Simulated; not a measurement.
A structure of bismuthene on bismuthene (facing atoms over hollows or bridges; bismuthene a predicted or substrate-bound sheet, here free) off equilibrium:

```xyz
4
Lattice="4.2788 0.0000 0.0000 -2.1394 3.7055 0.0000 0.0000 0.0000 25.0300" Properties=species:S:1:pos:R:3 pbc="T T T"
Bi     0.0000     2.4703     9.0000
Bi     2.1394     1.2352    10.7400
Bi    -0.7131     1.2352    14.2900
Bi     1.4262     2.4703    16.0300
```

All values below come from PBE+D3(BJ) (plane waves to 420 eV, PAW). Scalar-relativistic, without spin–orbit coupling. Its k-point mesh 9×9×1, Fermi–Dirac width 0.01 eV. A dipole correction is on.

### Question
What forces act on the atoms (eV/Å, in the order given)?

### Answer
```csv
atom,Fx,Fy,Fz
Bi1,-0.031,0.006,-0.034
Bi2,-0.045,-0.006,0.141
Bi3,0.045,-0.006,-0.141
Bi4,0.031,0.006,0.034
```
